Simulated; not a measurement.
Step 3 of the relaxation of Li interstitial in graphite, charge 0: positions (Å) and forces (eV/Å). The numbers are results of PBE-D3(BJ), PAW (plane waves to 420 eV), not measurements. 3×3×4 Γ-centred k-points, no spin polarisation. The relaxation began from host sites, with small random moves. Other starts of this defect can end lower.

```
65
Lattice="9.8597 0.0000 0.0000 -4.9298 8.5387 0.0000 0.0000 0.0000 6.7497" Properties=species:S:1:pos:R:3:forces:R:3 pbc="T T T"
C     -0.0316    -0.0190     1.7248    0.2985    0.1342    0.3653
C      0.0180    -0.0072     5.0217   -0.0466   -0.0395   -0.1780
C     -0.0194     1.4155     1.8422   -0.5008   -0.2933   -0.5869
C      1.2620     0.7094     5.0209   -0.4215    0.0984   -0.3702
C     -1.2646     2.1224     1.7241    0.2906    0.2350    0.2964
C     -1.2247     2.1390     5.0432    0.0465    0.2568   -0.3813
C     -1.2615     3.5462     1.6646   -0.0691    0.2334    0.0281
C      0.0175     2.8641     5.0295   -0.0183   -0.1598   -0.1827
C     -2.4986     4.2599     1.5970    0.3230   -0.1230    0.1524
C     -2.4456     4.2736     5.1351   -0.1514    0.0625   -0.1446
C     -2.4934     5.6828     1.5857   -0.0476   -0.1409    0.0700
C     -1.2159     4.9863     5.1354    0.0542    0.1036   -0.0289
C     -3.7264     6.3898     1.6047   -0.0227    0.1735    0.2198
C     -3.6795     6.4043     5.1401    0.0025    0.0453   -0.1773
C     -3.7195     7.8130     1.6916   -0.2812   -0.0674   -0.3791
C     -2.4462     7.1178     5.1420   -0.1075   -0.0395   -0.2166
C      2.4369    -0.0045     1.6416    0.0245   -0.4010    0.3232
C      2.4822     0.0005     5.0900    0.3938   -0.1279    0.1929
C      2.4311     1.4133     1.6691    0.6586    0.0527   -0.0716
C      3.7085     0.7173     5.1449    0.2518   -0.1053   -0.2424
C      1.2148     2.1317     1.7378   -0.3546   -0.3009    0.1899
C      1.2592     2.1422     5.0044    0.0135    0.2269    0.0076
C      1.2091     3.5432     1.6627   -0.0783    0.6047    0.1173
C      2.4915     2.8579     5.0822   -0.3001   -0.1260    0.0977
C     -0.0247     4.2601     1.6562   -0.1620   -0.1600   -0.1155
C      0.0197     4.2913     5.1071   -0.1189   -0.5092   -0.1327
C     -0.0287     5.6812     1.5861   -0.0133   -0.1114    0.1906
C      1.2507     4.9907     5.1344   -0.0166    0.0691   -0.0293
C     -1.2623     6.3903     1.5820    0.0241    0.2167    0.1069
C     -1.2140     6.4068     5.1602   -0.1317    0.1197   -0.0483
C     -1.2621     7.8169     1.5920    0.0790    0.0647    0.0330
C      0.0149     7.1210     5.1719    0.0691   -0.0917   -0.1281
C      4.9027    -0.0085     1.5836   -0.0460   -0.2057    0.0767
C      4.9445     0.0017     5.1660   -0.1047    0.2199   -0.0388
C      4.9021     1.4121     1.5857   -0.0730    0.0604    0.0636
C      6.1773     0.7136     5.1480   -0.0139    0.1032    0.1080
C      3.6664     2.1236     1.5980    0.0436   -0.0500    0.1265
C      3.7143     2.1406     5.1407   -0.0308   -0.0708   -0.1797
C      3.6678     3.5455     1.5840    0.0653   -0.0067    0.1008
C      4.9432     2.8503     5.1634    0.1608    0.0481   -0.0633
C      2.4380     4.2574     1.5963   -0.0199   -0.0488    0.1122
C      2.4792     4.2771     5.1352    0.1624   -0.0631   -0.1618
C      2.4349     5.6793     1.5835   -0.0486   -0.0410    0.0600
C      3.7126     4.9826     5.1635    0.0544    0.1085   -0.1168
C      1.2033     6.3882     1.5779    0.0358    0.1925    0.0972
C      1.2477     6.4111     5.1678    0.0825    0.0518   -0.1255
C      1.2038     7.8123     1.5844    0.1112    0.2107    0.1861
C      2.4824     7.1193     5.1512   -0.1333   -0.0358    0.0150
C      7.3691    -0.0103     1.6451   -0.3345   -0.1116   -0.0735
C      7.4085     0.0004     5.1451   -0.2028   -0.0515   -0.4982
C      7.3664     1.4167     1.6648   -0.1853   -0.3075   -0.0332
C      8.6339     0.7055     5.0277    0.2560    0.2458    0.1825
C      6.1330     2.1275     1.5983    0.0706   -0.1256    0.1584
C      6.1753     2.1400     5.1480    0.0102   -0.0922   -0.2373
C      6.1318     3.5477     1.5896    0.0101    0.0139    0.0301
C      7.4026     2.8569     5.0933    0.1682   -0.3004    0.2558
C      4.9005     4.2560     1.5729   -0.0777    0.1215    0.0982
C      4.9467     4.2734     5.1673   -0.0567   -0.0496   -0.1419
C      4.8980     5.6802     1.5899    0.1020   -0.0438    0.0786
C      6.1803     4.9825     5.1576   -0.0180    0.0463   -0.0447
C      3.6652     6.3898     1.5990    0.0954   -0.0686    0.0310
C      3.7104     6.4050     5.1421    0.1419    0.0085   -0.1378
C      3.6641     7.8077     1.6474    0.1345    0.3127    0.2265
C      4.9452     7.1102     5.0920    0.0659    0.0098    0.1396
Li     0.0678     1.4178     6.5594   -0.1126    0.0196    0.7251
```

The cell's energy here lies 0.36 eV above the relaxed end, reached after 6 steps.
